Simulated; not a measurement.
**Effect of Li interstitial (started 2.12 Å from the nearest host atom) on SiO2**

Base system: an 18-atom supercell of SiO₂ (space group P3_121, No. 152; a = 4.949 Å, c = 5.442 Å) at its relaxed geometry.

One thing is altered: one Li atom is added in an open site, starting 2.12 Å from the nearest host atom, atoms relaxed at fixed cell.

Computed with PBEsol (plane waves to 420 eV, PAW, no spin-orbit coupling). Γ-centred 3×5×5 mesh, Fermi–Dirac width 0.01 eV.

Pressure: 3.0 GPa (base 0.0 GPa)
Gap of the supercell: zero (base 5.72 eV)
Total moment of the cell: 0.0 μB
Largest displacement of a host atom from its site in the perfect cell: 0.20 Å
Final site of the added atom: 4 O at 1.95–1.99 Å

The cell is small, so the values are those of an ordered compound at a high defect concentration; dilute-limit values will differ. The mesh was chosen for an insulator and is coarse for the gapless case. The cell with Li has no symmetry (P1) at the start or the end, so symmetry did not hold the atoms in place; other open sites may be lower in energy. Starting moments died away, wholly or in part, for Li interstitial (started 2.12 Å from the nearest host atom); another magnetic solution may exist. The defect cell is spin-polarised and ends with 0.0 μB.

The program is an electronic-structure code.
